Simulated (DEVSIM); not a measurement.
System: TiN/SiO2/p-Si capacitor, at 300 K.

```tsv
layer (left to right)	material	thickness (nm)	Na (cm⁻³)
1	SiO2	30.0	-
2	Si	620	4.2e16
```

Metal gate on the left, work function 4.7 eV. Fixed charge at the semiconductor interface 1.1e10 cm⁻² (in units of +e); no interface traps.

This is a model device: material constants are rounded textbook-type values typed into the input, and sizes, dopings and lifetimes were drawn at random. Values at 300 K.

```tsv
parameter	SiO2	Si
gap (eV)	9	1.124
affinity (eV)	0.9	4.05
permittivity	3.9	11.7
Nc (cm⁻³)	-	2.86e19
Nv (cm⁻³)	-	3.1e19
```

Simulated with DEVSIM: 1D Poisson equation in equilibrium, Boltzmann statistics, complete ionisation; no quantum confinement or tunnelling. Metal contacts follow the ideal Schottky-Mott rule: no Fermi-level pinning, no interface dipoles.

Question: Tabulate band edges, carrier densities and field at 2.5 V on the gate.

Answer: Energies count from the Fermi level of the right contact; mesh points crowd at the junctions.

| x (μm) | Ec (eV) | Ev (eV) | n (cm⁻³) | p (cm⁻³) | field (V/cm) |
|---|---|---|---|---|---|
| 0.000 | 1.300 | -7.700 | < 1e2 | < 1e2 | 630000 |
| 0.001246 | 1.379 | -7.621 | < 1e2 | < 1e2 | 630000 |
| 0.003569 | 1.526 | -7.474 | < 1e2 | < 1e2 | 630000 |
| 0.008340 | 1.828 | -7.172 | < 1e2 | < 1e2 | 630000 |
| 0.01973 | 2.550 | -6.450 | < 1e2 | < 1e2 | 630000 |
| 0.02546 | 2.913 | -6.087 | < 1e2 | < 1e2 | 630000 |
| 0.02834 | 3.095 | -5.904 | < 1e2 | < 1e2 | 630000 |
| 0.03004 | 0.051 | -1.073 | 4.0e18 | < 1e2 | 210000 |
| 0.03137 | 0.074 | -1.050 | 1.6e18 | < 1e2 | 160000 |
| 0.03398 | 0.109 | -1.015 | 4.2e17 | 280 | 120000 |
| 0.03965 | 0.170 | -0.954 | 4.0e16 | 2900 | 100000 |
| 0.05764 | 0.338 | -0.786 | 6.0e13 | 1900000 | 88000 |
| 0.08739 | 0.570 | -0.554 | 7.7e9 | 1.5e10 | 68000 |
| 0.1519 | 0.875 | -0.249 | 58000 | 2.0e15 | 27000 |
| 0.3503 | 0.953 | -0.171 | 2800 | 4.2e16 | ≈ 0 |
| 0.5031 | 0.953 | -0.171 | 2800 | 4.2e16 | ≈ 0 |
| 0.5807 | 0.953 | -0.171 | 2800 | 4.2e16 | ≈ 0 |
| 0.6165 | 0.953 | -0.171 | 2800 | 4.2e16 | ≈ 0 |
| 0.6381 | 0.953 | -0.171 | 2800 | 4.2e16 | ≈ 0 |
| 0.6450 | 0.953 | -0.171 | 2800 | 4.2e16 | ≈ 0 |
| 0.6481 | 0.953 | -0.171 | 2800 | 4.2e16 | ≈ 0 |
| 0.6500 | 0.953 | -0.171 | 2800 | 4.2e16 | ≈ 0 |
